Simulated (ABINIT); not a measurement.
## Pressure against volume in cubic perovskite BaTiO3 (space group 221) (ABINIT, PBE)

```xyz
5
Lattice="3.9289 0.0000 0.0000 0.0000 3.9289 0.0000 0.0000 0.0000 3.9289" Properties=species:S:1:pos:R:3 pbc="T T T"
Ba     0.0000     0.0000     0.0000
Ti     1.9644     1.9644     1.9644
O      1.9644     0.0000     1.9644
O      0.0000     1.9644     1.9644
O      1.9644     1.9644     0.0000
```

Method of the run: PBE, norm-conserving pseudopotentials (PseudoDojo nc-sr-05 PBE standard) (plane waves; ABINIT). Settings: pseudos = [Ba.upf, Ti.upf, O.upf]; ecut = 110 Ry; occopt = 3; tsmear = 0.00036749 Ha; ngkpt = 8 8 8; nshiftk = 1; shiftk = 0 0 0; potentials = PseudoDojo nc-sr-05 PBE standard; nband = 27; kptopt = 1; nstep = 100; tolvrs = 1e-11. The cell above is the first row's. The rows scale it uniformly. In all rows fractional positions and the k mesh are held.

| V (Å^3/atom) | P (GPa) |
|---|---|
| 12.1293 | ? |
| 12.3930 | 7.99 |
| 12.6566 | 3.99 |
| 12.9203 | 0.42 |
| 13.1840 | -2.77 |
| 13.4477 | -5.62 |
| 13.7114 | -8.17 |
| 13.9750 | -10.44 |

Fit P against V with a cubic, and predict the withheld value at V = 12.1293.

With u = V - 13.2, the rows have u = -0.8070, -0.5434, -0.2797, -0.0160, 0.2477, 0.5114, 0.7750. Least squares gives P = -2.955 - 11.3508·u + 2.4542·u² - 0.3521·u³. Residuals (row less fit): 0.002, -0.004, 0.000, 0.003, 0.001, -0.005, 0.002; standard error 0.004 (degrees of freedom: 3). The fitted pressure is zero at V0 = 12.95, where dP/dV = -12.63, so B0 = -V0·dP/dV = 164 GPa. At the withheld row, u = -1.0707, so P = -2.955 - 11.3508 × (-1.0707) + 2.4542 × (-1.0707)² - 0.3521 × (-1.0707)³ = 12.444 GPa. The calculation gives 12.45 GPa, 0.006 GPa above the prediction (under 0.05 % of the range of P in the table). The row lies outside the fitted rows, so this is an extrapolation. From the scatter of the fitted rows alone, a prediction at this place has a standard error of 0.013 GPa, so the miss is 0.4 times that.

Carrying the step between the two nearest rows on in a straight line would have given 11.99, off by 0.46; series whose last step already gives the withheld value aren't shown. The scan was laid around a cell of about the measured size, scaled by a guess for this functional. This is a high-temperature phase, held here by symmetry. The runs keep the symmetry of the cell, so they don't test it for distortions. Spin-orbit coupling is off. 1 of the planned runs didn't end soundly and are left out. Cutoffs and mesh are single choices, not tested for convergence of this quantity. Series with a scatter that would blur these digits, or in which a gap closes, are not shown.
